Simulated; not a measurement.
## (Ga,Si)(P,Si): GaPSi6

A 32-atom cell of (Ga,Si)(P,Si) started in the zinc blende structure, site fractions Ga 0.250, Si 0.750, P 0.250, Si 0.750, short-range order -0.06 among the nearest mixed sites of the first mixed sublattice (0 is random, a negative value favours unlike neighbours), space group P1 at the end.

The mixing enthalpy is taken against the end members in the zinc blende type, relaxed in the same cell and mesh.

Method: PBE (plane waves to 420 eV, PAW). Scalar-relativistic, without spin–orbit coupling; PBE gaps are too small against experiment. Its k-point mesh 3×3×3, Fermi–Dirac width 0.01 eV.

- volume per atom: 20.56 Å³
- Si–Si bonds (within 1.22 times the sum of covalent radii): 2.368 Å on average, from 2.322 to 2.428 (38)
- Ga–Si bonds (within 1.22 times the sum of covalent radii): 2.398 Å on average, from 2.385 to 2.434 (10)
- P–Si bonds (within 1.22 times the sum of covalent radii): 2.330 Å on average, from 2.304 to 2.353 (10)
- Ga–P bonds (within 1.22 times the sum of covalent radii): 2.434 Å on average, from 2.398 to 2.480 (6)
- mixing enthalpy per site of the first mixed sublattice: 131 meV
- departure of the mean lattice parameter from Vegard's line: under 0.15 %, inside the noise of the relaxations
- PBE gap over the mesh and listed points off it: 0.38 eV

```xyz
32
Lattice="-5.4786 5.4851 5.4803 5.4770 -5.4825 5.4762 5.4754 5.4793 -5.4778" Properties=species:S:1:pos:R:3 pbc="T T T"
Ga     5.4682     2.7717    -2.7220
Si     5.4703    -0.0288     0.0249
Si     5.4748    -2.7800     2.7064
Si     2.6931     5.4191    -2.7344
Ga    -0.0121    -0.0262    -0.0292
Si     2.7387     2.7145     0.0092
Si     2.7143     0.0874     2.7496
Si     5.4641     2.7133     2.7422
Ga     2.6971    -2.7148     5.4737
Ga     0.0578     5.4825     0.0263
Si     0.0075     2.7785     2.7535
Si     2.7798     5.5336     2.7172
Si     0.0012     0.0026     5.4660
Si     2.7127     2.7570     5.4622
Si    -2.7124     5.4152     2.7534
Si    -2.7193     2.7335     5.4724
Si     1.3695    -1.2783     4.0961
Si     6.8169     1.3152     1.4055
Si     1.3377     4.0341    -1.3710
Si    -1.3788     1.3489     4.0928
P      1.3683     1.4506     1.3836
Si     4.1156     4.1047     1.3776
P      4.0652     1.4211     4.0978
Si    -4.0837     4.0633     4.0937
P     -1.3414     4.0982     1.4076
Si     1.4052     6.9050     1.3936
Si     1.3928     4.1556     4.0972
P      4.1335    -4.0811     4.0536
Si     1.3822     1.3163     6.8248
Si     4.0641     4.1101    -4.1140
Si     4.1080     1.3198    -1.3373
Si     4.0950    -1.3596     1.3725
```
